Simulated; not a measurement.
## Energy of zinc-blende MgSe (model structure) less that of wurtzite MgSe (model structure), by level of theory

No measured value is used here.

```csv
level (code),value (meV/atom)
PBE,5
r²SCAN,5
HSE06,6
PBE0,6
```

Values are at the level's own relaxed cell; PBE0 at the r²SCAN cell. The program's density-functional and Hartree–Fock values are scalar-relativistic unless marked +SOC, with PAW data made under PBE.

A model structure was made by putting elements into a prototype or built by hand; it is no filed structure, need not be a known phase, and can be a saddle point held by its symmetry.

The program is a first-principles code.
